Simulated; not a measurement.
Start from InP in the zinc blende structure (space group F-43m, No. 216).

```
InP
1.0
    0.00000     2.97990     2.97990
    2.97990     0.00000     2.97990
    2.97990     2.97990     0.00000
P In
1 1
Direct
  0.75000   0.75000   0.75000
  0.00000   0.00000   0.00000
```

Cartesian axes are those of the cell as printed.

Level of theory: PBE/PAW, without spin-orbit coupling, earlier PAW set.

Base values:

```
Item                            Result
-----------------------------  -------
Band gap                       0.44 eV
Shortest interatomic distance  2.581 Å
```

Perturbation: a free-standing slab of 2 layers (4 atoms, 2 a layer) is cut normal to [110], with 15 Å of vacuum and the in-plane cell held at bulk.

Q: What does the calculation give for the band gap, gap character and shortest interatomic distance after the change?

A: The band gap increases by 1.385 eV (0.44 eV → 1.83 eV); the gap character amounts to direct at Γ; the shortest interatomic distance shrinks by 0.071 Å, from 2.581 Å to 2.510 Å.

Stability against distortions was not tested. Labels are those of the standard path for the cell's own space group.
